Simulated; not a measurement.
CdS in the zinc blende type, held in plane at the (001) lattices named and relaxed along the normal. Left out are strains over 5 % and unequal in-plane strains.

Values marked by level come from PBE (plane waves to 420 eV, PAW); r2SCAN (plane waves to 500 eV, PAW); PBE with spin-orbit coupling (plane waves to 420 eV, PAW); HSE06 (plane waves to 420 eV, PAW); HSE06 with spin-orbit coupling (plane waves to 420 eV, PAW). Geometries and values that name no level are of the first. Values not marked SOC have no spin–orbit coupling. HSE06 ran on meshes of its own (5×5×3, 5×5×4, 4×4×3); its edges and gaps are taken over the mesh and over extra points off it, mostly where PBE has its edges.

```tsv
in-plane lattice of	in-plane strain (%)	strain along the normal (%)
BeTe	-4.410	5.99
MgS	-3.840	5.24
AlAs	-3.310	4.55
ZnSe	-3.250	withheld
Ge	-2.680	3.72
CdS -1 %	-1.000	1.43
InP	0.5900	-0.80
CdS +1 %	1.000	-1.39
HgS	1.130	-1.58
MgSe	1.170	-1.64
CdSe -3 %	1.440	-2.02
CdSe -2 %	2.480	-3.56
CdSe	4.570	-6.76
```

Fit y = a + b x to the rows shown by least squares, with x the second column and y the third, and predict the withheld row.

The fit gives a = -0.070 and b = -1.40, with a root-mean-square miss of 0.110 on the rows shown. At x = -3.250 it predicts 4.48; the run gives 4.47, a miss of +0.01.
